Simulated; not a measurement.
Results of PBEsol (PAW) for cubic perovskite CsCdF₃.

Settings: plane-wave cutoff 520 eV, 8×8×8 k mesh, Fermi–Dirac smearing 0.01 eV, scalar-relativistic PAW data made under PBE.

Cell (relaxed at this level):

CdCsF$_{3}$ is taken in the cubic space group Pm-3m (No. 221), the cubic perovskite structure, Pearson symbol cP5. Cell: a = 4.4615 Å, b = 4.4615 Å, c = 4.4615 Å, α = 90.00°, β = 90.00°, γ = 90.00°. Cs on 1a sees 12 F at 3.155 Å (cuboctahedral). Cd on 1b is coordinated by 6 F at 2.231 Å (octahedral). F on 3c is coordinated by 2 Cd at 2.231 Å and 4 Cs at 3.155 Å (octahedral). (Neighbours: up to the widest gap in distance over summed covalent radii, below 1.35, at either atom; cation-cation and far metal-metal contacts left out.)

Q: Predict the bulk modulus, band gap, smallest direct gap on the k points sampled and pressure derivative B′ of the bulk modulus.

A: 
- bulk modulus = 62.4 GPa
- band gap = 3.23 eV
- smallest direct gap on the k points sampled = 4.42 eV
- pressure derivative B′ of the bulk modulus = 5.0

Note: the relaxation could not lower the start's symmetry, so the cell can be a saddle point above a distorted one.

Spin–orbit coupling is not included.

The computed numbers hold no vibrational or temperature effects.

It cost very roughly 70 core-seconds of CPU time.
